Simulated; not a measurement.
Structure of amorphous In₉Ga₉Zn₉O₃₄H₂ (periodic cell): The frame is taken from the quench, at a set temperature of 300 K (mean kinetic temperature of the stretch 359 K), run with the CHGNet potential and a short-range wall. O atoms were pushed apart under 1.9 Å during the dynamics, to hinder bonds among them. The volume is set by the preparation, not predicted. It is a model cell: composition and starting density were chosen by hand, and all elements were melted together. Formal charges leave 6 electrons over. Levels lie close to the Fermi energy in this frame, and no moments were tried. The stretch lasted under a few ps.

```
CELL_PARAMETERS angstrom
      9.20045     0.00000     0.00000
      0.00000     9.20045     0.00000
      0.00000     0.00000     9.20045
ATOMIC_POSITIONS crystal
  In 0.67954 0.12652 0.35457
  In 0.23387 0.80143 0.02384
  In 0.71469 0.33919 0.61398
  In 0.61448 0.43676 0.26773
  In 0.97727 0.51983 0.87738
  In 0.97990 0.10643 0.50135
  In 0.76904 0.01136 0.80323
  In 0.72646 0.62616 0.97394
  In 0.09380 0.20141 0.91196
  Ga 0.30007 0.57438 0.40342
  Ga 0.30874 0.64360 0.72685
  Ga 0.98829 0.74290 0.35566
  Ga 0.40651 0.13628 0.07972
  Ga 0.94315 0.74226 0.65177
  Ga 0.60462 0.78351 0.51937
  Ga 0.34740 0.20066 0.45848
  Ga 0.93069 0.95985 0.09118
  Ga 0.58795 0.85851 0.15092
  Zn 0.12523 0.17128 0.22661
  Zn 0.45949 0.97669 0.76926
  Zn 0.42693 0.32138 0.76774
  Zn 0.09210 0.43247 0.57874
  Zn 0.16967 0.96047 0.67861
  Zn 0.94073 0.43373 0.25158
  Zn 0.70980 0.26879 0.98615
  Zn 0.28289 0.45406 0.08217
  Zn 0.32602 0.89159 0.39977
  O  0.74793 0.88024 0.03023
  O  0.00618 0.78050 0.15499
  O  0.29811 0.84577 0.79568
  O  0.44342 0.94431 0.03612
  O  0.95633 0.87572 0.78829
  O  0.81588 0.70938 0.50235
  O  0.91602 0.38106 0.70734
  O  0.81278 0.34696 0.39079
  O  0.77690 0.43340 0.10080
  O  0.87519 0.13777 0.96030
  O  0.57917 0.21206 0.15852
  O  0.91319 0.07038 0.26707
  O  0.37117 0.43610 0.27515
  O  0.07312 0.88663 0.47902
  O  0.15332 0.27342 0.43424
  O  0.31218 0.73668 0.24697
  O  0.38910 0.70714 0.52414
  O  0.36948 0.01868 0.55973
  O  0.10039 0.57668 0.40623
  O  0.32500 0.45566 0.63058
  O  0.61974 0.82409 0.71544
  O  0.09269 0.35604 0.11950
  O  0.31830 0.08867 0.26720
  O  0.13396 0.01118 0.04636
  O  0.33551 0.26771 0.95294
  O  0.57177 0.48855 0.85647
  O  0.77289 0.09829 0.59016
  O  0.10773 0.15451 0.69861
  O  0.56487 0.64807 0.15559
  O  0.62184 0.89821 0.35117
  O  0.31364 0.60369 0.94227
  O  0.09907 0.61517 0.69323
  O  0.54216 0.30180 0.46720
  O  0.57380 0.16425 0.80833
  H  0.41364 0.70845 0.20899
  H  0.47739 0.54488 0.88552
```

Computed with PBE, scalar-relativistic without spin-orbit coupling (plane waves to 420 eV, PAW). Sampling: the zone centre alone; Fermi-Dirac width 0.02 eV; no spin polarisation. One k-point is coarse where levels lie close to the Fermi energy, as here: forces can move by some tenths of an eV/Å on a denser mesh.

What static pressure (without the ions' kinetic part) does the frame have on this sampling and cutoff?

3.95 GPa

Give the DFT forces beside those of the CHGNet potential, and the mean absolute difference of the components.


| atom | Fx | Fy | Fz | Fx CHGNet | Fy CHGNet | Fz CHGNet |
|---|---|---|---|---|---|---|
| In1 | 0.83 | -0.40 | -0.11 | 0.71 | 0.08 | 0.07 |
| In2 | -0.18 | 0.81 | 0.37 | -0.19 | 0.65 | 0.20 |
| In3 | 0.81 | 0.07 | 0.68 | 0.46 | 0.24 | 0.51 |
| In4 | -1.24 | 0.51 | -0.12 | -0.96 | 0.28 | 0.13 |
| In5 | 1.09 | -0.50 | 1.12 | 0.23 | 0.33 | 0.19 |
| In6 | 0.87 | 0.70 | -0.36 | 0.77 | 0.44 | -0.35 |
| In7 | -0.63 | -1.59 | -0.36 | -0.76 | -1.24 | -0.53 |
| In8 | -0.08 | 0.89 | -0.66 | -0.49 | 0.37 | -0.13 |
| In9 | -0.10 | 1.81 | 0.38 | 0.22 | 0.68 | 0.43 |
| Ga10 | 0.61 | -1.09 | -0.76 | 0.45 | -0.93 | -0.49 |
| Ga11 | -0.50 | -0.01 | -0.09 | -0.06 | -0.08 | -0.17 |
| Ga12 | -0.06 | 0.21 | -0.38 | -0.10 | 0.15 | -0.36 |
| Ga13 | 0.39 | -0.55 | 1.30 | 0.35 | -0.54 | 1.17 |
| Ga14 | 0.11 | -0.29 | -0.05 | -0.33 | -0.26 | -0.37 |
| Ga15 | 0.58 | -0.53 | 0.92 | 0.67 | -0.47 | 0.78 |
| Ga16 | -0.08 | 0.40 | -0.60 | 0.00 | 0.26 | -0.47 |
| Ga17 | -0.30 | 0.38 | 0.25 | -0.21 | 0.15 | 0.32 |
| Ga18 | 0.42 | -0.59 | 0.00 | 0.19 | -0.55 | -0.01 |
| Zn19 | -0.45 | 0.38 | 0.26 | -0.40 | 0.00 | 0.30 |
| Zn20 | 0.86 | -0.20 | -0.28 | 0.75 | 0.01 | -0.22 |
| Zn21 | 0.11 | 0.53 | -0.02 | 0.14 | 0.52 | -0.14 |
| Zn22 | -0.10 | -1.11 | 0.09 | -0.03 | -0.97 | -0.02 |
| Zn23 | 0.16 | -0.62 | 0.33 | 0.01 | -0.51 | 0.02 |
| Zn24 | 1.11 | -0.56 | -0.69 | 0.80 | -0.23 | -0.33 |
| Zn25 | -0.39 | -0.17 | 0.19 | -0.59 | -0.10 | -0.14 |
| Zn26 | -0.42 | -0.66 | 0.08 | -0.01 | -0.46 | 0.19 |
| Zn27 | -0.45 | 0.27 | -0.42 | -0.47 | 0.25 | -0.42 |
| O28 | -0.10 | 0.34 | -0.07 | -0.02 | 0.22 | -0.03 |
| O29 | 0.23 | -1.01 | 1.00 | 0.19 | -0.75 | 0.77 |
| O30 | -0.58 | -0.71 | -0.06 | -0.50 | -0.81 | 0.00 |
| O31 | 0.06 | -0.75 | -0.22 | 0.05 | -0.58 | -0.19 |
| O32 | 0.34 | 1.12 | 0.38 | 0.35 | 0.74 | 0.27 |
| O33 | 0.30 | -0.21 | -1.11 | 0.29 | 0.06 | -0.70 |
| O34 | -0.94 | -0.44 | -1.11 | 0.19 | 0.04 | -0.35 |
| O35 | -0.62 | 0.02 | 0.13 | -0.58 | -0.15 | 0.11 |
| O36 | -0.22 | 0.00 | 0.83 | -0.08 | 0.06 | 0.31 |
| O37 | -0.25 | -0.30 | 0.17 | 0.16 | -0.13 | 0.25 |
| O38 | 0.66 | 0.13 | -0.05 | 0.64 | 0.25 | 0.06 |
| O39 | -0.20 | 0.39 | 0.73 | -0.11 | 0.37 | 0.47 |
| O40 | 0.69 | 0.12 | 0.19 | 0.49 | 0.14 | 0.16 |
| O41 | 0.27 | -0.01 | 0.45 | 0.15 | -0.04 | 0.35 |
| O42 | -0.29 | -0.93 | 0.27 | -0.13 | -0.87 | 0.08 |
| O43 | 0.14 | 0.44 | -0.44 | 0.11 | 0.31 | -0.20 |
| O44 | 0.99 | 0.63 | 0.51 | 0.95 | 0.77 | 0.36 |
| O45 | 0.02 | 1.27 | 0.04 | 0.05 | 1.13 | 0.06 |
| O46 | -1.51 | -0.04 | -0.88 | -1.14 | 0.03 | -0.78 |
| O47 | 0.03 | -0.41 | 0.61 | -0.15 | -0.28 | 0.38 |
| O48 | -0.08 | 0.98 | 0.05 | -0.09 | 0.99 | -0.17 |
| O49 | -0.20 | -0.50 | 0.46 | -0.20 | -0.49 | 0.02 |
| O50 | 0.50 | 0.42 | 0.95 | 0.46 | 0.39 | 0.88 |
| O51 | -0.43 | 0.29 | -0.38 | -0.37 | 0.61 | -0.36 |
| O52 | -1.02 | 0.17 | 0.06 | -1.20 | 0.29 | 0.07 |
| O53 | -1.46 | -0.01 | -0.21 | -1.40 | 0.38 | 0.14 |
| O54 | -0.02 | 0.52 | -1.18 | -0.20 | 0.48 | -0.88 |
| O55 | 0.10 | -0.42 | -0.98 | -0.02 | -0.12 | -0.47 |
| O56 | 0.51 | 1.05 | -0.07 | 0.48 | 0.77 | -0.07 |
| O57 | -0.55 | 0.73 | -0.55 | -0.55 | 0.15 | -0.24 |
| O58 | 0.09 | 0.12 | -0.80 | 0.04 | -0.12 | -0.70 |
| O59 | -0.04 | 1.26 | -0.14 | 0.07 | 0.82 | 0.27 |
| O60 | -0.90 | -1.12 | -0.18 | -0.89 | -1.30 | -0.46 |
| O61 | 0.48 | 0.04 | 0.19 | 0.49 | -0.33 | 0.27 |
| H62 | -0.23 | -0.55 | 0.22 | -0.14 | -0.41 | 0.05 |
| H63 | 1.24 | -0.69 | 0.12 | 1.45 | -0.66 | 0.07 |
(forces in eV/Å)
Mean absolute difference 0.185 eV/Å against an r.m.s. DFT component of 0.61 eV/Å.
